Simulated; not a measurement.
Short convergence ladders for MoS₂ with octahedral, 1T-type layers (R3m, 3 atoms in the cell)

This is not the stable trigonal-prismatic form (2H or 3R). The symmetry is R3m only because Mo is moved a little off its site; with the atoms on their sites it is R-3m.

```
MoS2
1.0
    1.60286     0.92541     6.35696
   -1.60286     0.92541     6.35696
    0.00000    -1.85083     6.35696
Mo S
1 2
Direct
  0.00262   0.00262   0.00262
  0.24885   0.24885   0.24885
  0.75115   0.75115   0.75115
```

Base method: PBEsol, default PAW files made with PBE (plane waves).

Base settings: basis.ecutwfc = 30.9 Ry; kpoints.mp_grid.grid = 10 10 10; hamiltonian.xc = pbesol; hamiltonian.pseudopotentials = {kind: paw} (the program's default PAW files); scf.occupations.method = fermi_dirac; scf.occupations.width = 0.0073 Ry.

The count of work is k-points × plane waves × bands × iterations; it is no time. Core times come from one kind of shared machine, to one figure; runs under 30 s give none.

**The cutoff for other potential files**

Level: DFT, PBEsol, plane waves, harder PAW files (source: dft) made with PBE.

In this ladder: hamiltonian.pseudopotentials = {kind: paw, source: dft}.

The second cell is the first with its lattice scaled by 0.98.

The mesh stays at the base's, so the ladder's end is converged at best in this setting alone.

The first pressure column holds the program's estimate of the finite-basis (Pulay) stress, which hides part of the cutoff error; the other is without it.

Only quantities that move along the ladder and can be compared are tabulated.

```csv
basis.ecutwfc,free energy less the last step's (meV/atom),energy of the compressed cell less the first (meV/atom),pressure (GPa),pressure without the Pulay estimate (GPa),largest difference of a force vector from the last step's (eV/Å),count of work / last
16.9 Ry,2696.29,-47.60,-9.83,-97.54,0.069,0.10
20.6 Ry,671.61,-11.62,-5.89,-37.63,0.108,0.15
26.1 Ry,64.82,-27.08,-7.66,-11.99,0.015,0.20
32 Ry,3.02,-25.66,-7.45,-7.77,0.001,0.28
37.5 Ry,0.48,-25.75,-7.47,-7.47,0.000,0.35
44.8 Ry,0.31,-25.75,-7.47,-7.47,0.000,0.46
56.2 Ry,0.15,-25.75,-7.47,-7.47,0.000,0.64
75 Ry,0.00,-25.76,-7.47,-7.47,0.000,1.0
```

Coarsest basis.ecutwfc that holds the free energy within 5 meV/atom of the last step, with all finer ones: 32 Ry, at 0.28 of the last step's count of work; the step before is off by 65 meV/atom.

Coarsest basis.ecutwfc that holds the forces within 0.005 eV/Å of the last step, with all finer ones: 32 Ry, at 0.28 of the last step's count of work; the step before is off by 0.015 eV/Å.

Coarsest basis.ecutwfc that holds the pressure without the Pulay estimate within 0.2 GPa of the last step, with all finer ones: 37.5 Ry, at 0.35 of the last step's count of work; the step before is off by 0.30 GPa.

The energy difference between the two cells stays within 1 meV/atom of the last step's from 32 Ry on, the total only from 37.5 Ry on: much of the error is common to both cells and cancels.

At the lowest cutoff the pressure without the Pulay estimate lies 90.1 GPa under the last step's, the usual sign of Pulay stress in an incomplete plane-wave basis.

**The relaxed cell against the cutoff**

On MoS₂ (R-3m, 3 atoms in the cell): atoms on their sites.

In this ladder: relax = cell and atoms.

The mesh stays at the base's, so the ladder's end is converged at best in this setting alone.

Only quantities that move along the ladder and can be compared are tabulated.

```tsv
basis.ecutwfc	relaxed volume (Å³/atom)	relaxation steps	core time / last (rough)
15.4 Ry	17.068	57	1
18.4 Ry	17.210	27	0.6
21.7 Ry	17.273	15	0.4
26.1 Ry	17.231	9	–
30.9 Ry	17.205	6	0.4
37.1 Ry	17.205	6	–
46.3 Ry	17.204	6	0.5
61.7 Ry	17.204	6	1
```

Coarsest basis.ecutwfc that holds the relaxed volume within 0.017 Å³/atom of the last step, with all finer ones: 30.9 Ry, at about 0.4 of the last step's time; the step before is off by 0.027 Å³/atom.

At the lowest cutoff the cell relaxes to a volume 0.8 % smaller than at the highest. The program relaxes on a stress corrected for the finite basis.

On the base run: the starting cell comes from a database of computed structures (which also holds hypothetical and non-ambient phases and stackings), without a prior relaxation at this level. Its lattice was rescaled by up to half a per cent. One atom was moved a little off its site on purpose. Spin polarisation is off. In the base run, forces exceed 1 eV/Å.

Keys are those of the program.
